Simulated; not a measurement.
## ZrC: energy against volume

ZrC (rock salt, Fm-3m, 13.051 Å³/atom at rest, cube axes along x, y and z) under an equal strain ε along all three axes. PBE in a plane-wave DFT program (PAW, default set), 420 eV, 21×21×21 Γ-centred mesh, Fermi-Dirac smearing 0.10 eV; ions are relaxed within the symmetry of each cell.

Here V stands for volume and E for E less E0.

| volume (Å³/atom) | E less E0 (meV/atom) | pressure (GPa) |
|---|---|---|
| 11.911 | ? | ? |
| 12.284 | 34.57 | 15.23 |
| 12.473 | 19.13 | 11.04 |
| 12.663 | 8.36 | 7.12 |
| 12.856 | 2.05 | 3.45 |
| 13.051 | 0.00 | 0.00 |
| 13.248 | 2.03 | -3.23 |
| 13.447 | 7.95 | -6.24 |
| 13.647 | 17.59 | -9.07 |
| 13.850 | 30.76 | -11.70 |

Task: Using the third-order Birch-Murnaghan form, a cubic in V^(-2/3), estimate the missing E at V = 11.911 from the other rows, showing the fit.

Result: With u = V^(-2/3) - 0.180, the rows have u = 0.007834, 0.005931, 0.004067, 0.002220, 0.000400, -0.001392, -0.003159, -0.004891, -0.006606. Least squares gives E = 0.101 - 513.75·u + 626043·u² + 164936·u³. Residuals (row less fit): -0.007, 0.019, -0.018, 0.002, 0.004, 0.001, -0.016, 0.019, -0.007; standard error 0.017 (degrees of freedom: 5). Its minimum lies at u = 0.000410, so V0 = (0.180410)^(-3/2) = 13.05. There d²E/du² = 1252000, so B0 = (4/9) × 13.05^(-7/3) × 1252000 × 0.160218 = 222 GPa (the last factor turns the table's units into GPa). At the withheld row, u = 0.011735, so E = 0.101 - 513.75 × 0.011735 + 626043 × 0.011735² + 164936 × 0.011735³ = 80.551 meV/atom. The calculation gives 80.32 meV/atom, 0.231 meV/atom below the prediction (0.3 % of the range of E in the table). The row lies outside the fitted rows, so this is an extrapolation. From the scatter of the fitted rows alone, a prediction at this place has a standard error of 0.082 meV/atom, so the miss is 2.8 times that.

In a metal these values are sensitive to mesh and smearing; energies are taken to zero smearing, stresses follow the free energy. Other structures, which can take over under pressure, weren't tried. Rows are the converged runs of the series near zero and its far end; series whose fitted rows scatter by over a few per cent of the range, as at a crossing or softening among them, aren't shown in this form.
